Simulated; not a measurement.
## A computed series for BaTe: response to strain

Start from BaTe in the rock salt structure (space group Fm-3m, No. 225; a = 7.065 Å). Axes: x, y, z lie along the cube axes.

Strains are applied to the cell and any free atomic positions relax; under biaxial strain the out-of-plane vector relaxes too.

Computed with PBE, no SOC.

Notes on the quantities. pressure: mean of the normal stresses, compression positive; energy relative to the base: free energy F.

```tsv
variant	band gap	volume per atom	pressure	energy relative to the base
base	1.66 eV	44.08 Å³	0.0 kbar	0 meV/atom
biaxial strain −0.64 %, plane normal [001], relaxed out of plane	1.63 eV	43.59 Å³	3.3 kbar	+0.8 meV/atom
biaxial strain −4.42 %, plane normal [110], relaxed out of plane	1.42 eV	41.65 Å³	19.1 kbar	+32 meV/atom
isotropic strain +2.56 %	1.78 eV	47.55 Å³	-18.4 kbar	+21 meV/atom
isotropic strain +2.96 %	1.80 eV	48.11 Å³	-20.7 kbar	+28 meV/atom
uniaxial strain ε_yy = +2.09 %	[?]	45.00 Å³	-5.4 kbar	[?]
uniaxial strain ε_zz = +2.76 %	[?]	45.29 Å³	-6.8 kbar	+6.2 meV/atom
```

Q: What belongs in the blanks?

A: 
- uniaxial strain ε_yy = +2.09 %, band gap: 1.68 eV
- uniaxial strain ε_yy = +2.09 %, energy relative to the base: +3.7 meV/atom
- uniaxial strain ε_zz = +2.76 %, band gap: 1.69 eV

With Te present, leaving out spin-orbit coupling can change the band edges. No phonon test of stability was made.
